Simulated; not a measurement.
System: antifluorite K2O. Method: B3LYP (VWN-RPA form) (PAW).

Settings: plane-wave cutoff 460 eV, 8×8×8 k mesh, Fermi–Dirac smearing 0.01 eV, scalar-relativistic PAW data made under PBE.

Cell (relaxed at this level):

```
K2O
1.0
    0.00000     3.22913     3.22913
    3.22913     0.00000     3.22913
    3.22913     3.22913     0.00000
K O
2 1
Direct
  0.25000   0.25000   0.25000
  0.75000   0.75000   0.75000
  0.00000   0.00000   0.00000
```

**Question.** Give the computed bulk modulus, band gap, smallest direct gap on the k points sampled and pressure derivative B′ of the bulk modulus.

**Answer.** 
bulk modulus: 29.8 GPa
band gap: 3.37 eV (on the SCF k mesh) (indirect)
smallest direct gap on the k points sampled: 3.81 eV
pressure derivative B′ of the bulk modulus: 4.5

The computed numbers hold no vibrational or temperature effects.
